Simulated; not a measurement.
Input:

```yaml
crystal:
  lattice:
    - [2.75622, 1.59130, 4.84549]
    - [-2.75622, 1.59130, 4.84549]
    - [0.00000, -3.18261, 4.84549]
  atoms:
    - { symbol: In, position: [0.64254, 0.64254, 0.64254] }
    - { symbol: In, position: [0.35746, 0.35746, 0.35746] }
    - { symbol: In, position: [0.85746, 0.85746, 0.85746] }
    - { symbol: In, position: [0.14254, 0.14254, 0.14254] }
    - { symbol: O, position: [0.04585, 0.75000, 0.45415] }
    - { symbol: O, position: [0.95415, 0.25000, 0.54585] }
    - { symbol: O, position: [0.45415, 0.04585, 0.75000] }
    - { symbol: O, position: [0.54585, 0.95415, 0.25000] }
    - { symbol: O, position: [0.75000, 0.45415, 0.04585] }
    - { symbol: O, position: [0.25000, 0.54585, 0.95415] }
```

These are PBEsol with spin-orbit coupling, rigid bands (plane waves, PAW) values and carry that method's errors. Condition of this run: spin-orbit coupling switched on. How the cell was made: cell and atoms relaxed with PBEsol.

Predict the electron conductivity mass (n e² τ/σ) at 300 K and light doping (10¹⁶ carriers per cm³), by direction if it differs.

0.162 mₑ.

Predict the hole conductivity mass (n e² τ/σ) at 300 K and the same light doping, by direction if it differs.

3.7 (x), 3.7 (y), 2.5 (z) mₑ.

And the band gap?

1.12 eV at this level; semilocal functionals usually fall short of the measured gap.

Rigid bands, one relaxation time for all states, no polarons.

In2O3 (R-3c) is not the form stable at room temperature and pressure; it is a metastable, high-pressure, high- or low-temperature or hypothetical form.
